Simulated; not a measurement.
Consider Lu in the hcp (Mg type) structure (space group P6_3/mmc, No. 194; relaxed with 0.1 eV smearing).

```
Lu
1.0
    3.44317     0.00000     0.00000
   -1.72159     2.98188     0.00000
    0.00000     0.00000     5.36685
Lu
2
Direct
  0.66667   0.33333   0.75000
  0.33333   0.66667   0.25000
```

Cartesian axes are those of the cell as printed.

The values are results of PBEsol (PAW; 420 eV plane waves; no spin-orbit coupling), not measurements.

One thing is altered: every lattice vector is stretched by 1.00 %, atoms relaxed at fixed cell.

Problem. Predict the stress tensor and what it implies for the stiffness.

Solution. Stress of the strained cell less that of the base (GPa, compression positive):
```
   -1.4     0.0     0.0
    0.0    -1.4     0.0
    0.0     0.0    -1.4
```

Then B = −ΔP/(ΔV/V₀) with ΔV/V₀ = 0.0303 gives secant stiffness values (nonlinear terms included at this strain): B (at held cell shape, above the free-shape value) ≈ 46 GPa.

Stability against distortions was not tested.
